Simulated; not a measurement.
Consider the following.

```
Hf3N4
1.0
   -3.41561     3.36712     3.36712
    3.41561    -3.36712     3.36712
    3.41561     3.36712    -3.36712
Hf N
6 8
Direct
  0.87778   0.25000   0.12778
  0.75000   0.37500   0.62500
  0.62222   0.75000   0.37222
  0.25000   0.12500   0.87500
  0.12222   0.87222   0.25000
  0.37778   0.62778   0.75000
  0.50055   0.99973   0.62973
  0.00055   0.12973   0.49973
  0.87000   0.87082   0.87027
  0.13000   0.50082   0.00027
  0.99945   0.62918   0.49918
  0.49945   0.99918   0.12918
  0.63000   0.50027   0.00082
  0.37000   0.37027   0.37082
```

No spin polarisation.

All numbers come from PBE, no spin-orbit coupling. k-mesh 6×6×6 (Γ-centred); smearing 0.05 eV (Fermi–Dirac).

Q: Estimate the gap character.

A: Direct at Γ.

Q: What is the computed electron mass?

A: 0.33 mₑ along x, 0.43 mₑ across (at Γ).

With Hf present, leaving out spin-orbit coupling can change the band edges. The cells carry an imposed strain or load. Effective masses come from finite differences of ±0.01 Å⁻¹. Stability against distortions was not tested. The cell was made from Hf$_{3}$N$_{4}$ (space group I-43d, No. 220) by this change: uniaxial strain ε_xx = +1.44 %.
